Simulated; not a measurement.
## How the lattice parameter c of HfGe2 (model structure, started from the AlB2 type, P6/mmm, No. 191, 3 atoms in the cell) moves with the method

No measured value is used here. Both relaxations ended in the same kind of cell, which is only a local minimum: a wider cell with a much shorter c lies lower in energy under PBE.

```tsv
level (code)	value (Å)
PBE	?
PBEsol	3.354
```

### Question
Fill in the missing entries.

### Answer

- PBE, value (Å): 3.400

Density-functional levels without +SOC have no spin–orbit coupling. The program's density-functional and Hartree–Fock values are scalar-relativistic unless marked +SOC, with PAW data made under PBE.

A model structure was made by putting elements into a prototype or built by hand; it is no filed structure, need not be a known phase, and can be a saddle point held by its symmetry.
